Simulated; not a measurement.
The reference is BaO in the rock salt structure (space group Fm-3m, No. 225; a = 5.573 Å). Axes: x, y, z lie along the cube axes.

The values are results of PBE, no SOC, not measurements.

Strains are applied to the cell and any free atomic positions relax; under biaxial strain the out-of-plane vector relaxes too.

One change was made to it. Results:

The band gap grows by 0.02 eV, from 2.10 eV to 2.12 eV; the energy grows by 3.0 meV/atom; the pressure (mean of the normal stresses, compression positive) drops by 1.103 GPa to -1.10 GPa.

Problem. Which change produced these results?
A) biaxial strain +1.38 %, plane normal [001], relaxed out of plane
B) uniaxial strain ε_yy = −0.58 %
C) isotropic strain +2.21 %
D) biaxial strain +1.34 %, plane normal [110], relaxed out of plane
E) isotropic strain −2.20 %

Solution. D, biaxial strain +1.34 %, plane normal [110], relaxed out of plane. For comparison, the band gap in the other runs: biaxial strain +1.38 %, plane normal [001], relaxed out of plane gives 2.01 eV; uniaxial strain ε_yy = −0.58 % gives 2.05 eV; isotropic strain −2.20 % gives 1.87 eV; isotropic strain +2.21 % gives 2.28 eV.

A biaxial case was relaxed in a doubled cell and then solved in the primitive one. Stability against distortions was not tested.
